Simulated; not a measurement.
Subject: the formation energy of TaC (rock salt, Fm-3m) from the elements. Reaction: C (graphite) + Ta (bcc) → TaC (rock salt). The sign is products less reactants. The value is per atom of the solid.

TaC (rock salt, Fm-3m), 2 atoms in the cell, k-point mesh 14×14×14 on the run's own vectors.
```yaml
crystal:
  lattice:
    - [0.00000, 2.22245, 2.22245]
    - [2.22245, 0.00000, 2.22245]
    - [2.22245, 2.22245, 0.00000]
  atoms:
    - { symbol: Ta, position: [0.00000, 0.00000, 0.00000] }
    - { symbol: C, position: [0.50000, 0.50000, 0.50000] }
```

C (graphite, P6₃/mmc), 4 atoms in the cell, k-point mesh 18×18×6 on the run's own vectors. Conventional cell: a = b = 2.465 Å, c = 6.742 Å, α = β = 90.00°, γ = 120.00°.

Ta (bcc, Im-3m), 1 atom in the cell, k-point mesh 26×26×26 on the run's own vectors. Conventional cell: a = 3.287 Å, b = 3.287 Å, c = 3.287 Å, α = 90.00°, β = 90.00°, γ = 90.00°.

Computed with an electronic-structure code (plane waves, PAW), the program's default PAW set, cutoff 420 eV, 500 eV for r2SCAN. The structures are at rest with PBE+D3(BJ); other levels are single points on them. Neutral cells; Fermi-Dirac smearing of at most 0.10 eV in the solids, energies taken to zero width. The lattices are those relaxed with PBE+D3(BJ), so at other levels the solids can be strained, which adds to the spread. A dispersion term (D3(BJ), or D4 for r2SCAN) was computed beside these levels and is taken off wherever the name lacks it. No zero-point or thermal terms. The runs are scalar-relativistic, without spin-orbit coupling.

### Question
Give the value at the level PBE.

### Answer
-0.60 eV/atom, for C (graphite) + Ta (bcc) → TaC (rock salt).

### Question
What do the other levels give, and how wide is the spread?

### Answer
```csv
Method,value (eV/atom),less PBE
PBE+D3(BJ),-0.65,-0.05
r2SCAN,-0.69,-0.09
```

The levels span 0.09 eV/atom, from r2SCAN (-0.69) to PBE (-0.60).

The program is a first-principles code.
